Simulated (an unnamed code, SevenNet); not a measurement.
**L1₀ (CuAu-type) CoPt, lattice parameter c**

Reference value: 3.707 Å (measured, temperature not stated, no zero-point or thermal correction; as tabulated in Karoui et al. (2013), arXiv:1204.5845).

| level (code) | value (Å) | difference (%) |
|---|---|---|
| SevenNet-l3i5 | 3.728 | +0.57 |
| LDA (unnamed code) | 3.618 | -2.40 |
| PBE (unnamed code) | 3.728 | +0.57 |
| r²SCAN-D4 (unnamed code) | 3.715 | +0.22 |

The reference's temperature isn't stated, so close values are not ranked against it.

The reference isn't brought to a static lattice, while the calculations are for one, so the differences are not the levels' errors alone. Spin-polarised runs: LDA (parallel moments), PBE (parallel moments), r²SCAN-D4 (parallel moments). Density-functional levels without +SOC have no spin–orbit coupling. The density-functional runs share a 20×20×16 k mesh; the cutoff is 520 eV for LDA and PBE and 500 eV for r²SCAN-D4. The unnamed code's density-functional and Hartree–Fock values are scalar-relativistic unless marked +SOC, with PAW data made under PBE.

Machine-learned potentials (SevenNet-l3i5) are trained on DFT data: a solid inside that data is no test of them.

Differences are worked out from the printed values.

The unnamed code is an electronic-structure program.
